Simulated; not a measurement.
Base system: MgSe in the rock salt structure (space group Fm-3m, No. 225; a = 5.473 Å). Axes: x, y, z lie along the cube axes.

The values are results of r2SCAN, no spin-orbit coupling, earlier PAW set, not measurements.

It is then changed as follows: the cell is stretched by 0.85 % along z with no lateral relaxation; the atoms relax in the strained cell.

**Question.** Predict the stress tensor and what it implies for the stiffness.

**Answer.** Stress of the strained cell less that of the base (GPa, compression positive):
```
  -0.31    0.00    0.00
   0.00   -0.31    0.00
   0.00    0.00   -1.01
```

Then −Δσ_ii/ε with ε = 0.0085 gives relaxed-ion elastic constants: C33 ≈ 119 GPa, C13 ≈ 36 GPa and C23 ≈ 36 GPa.

No phonon test of stability was made.
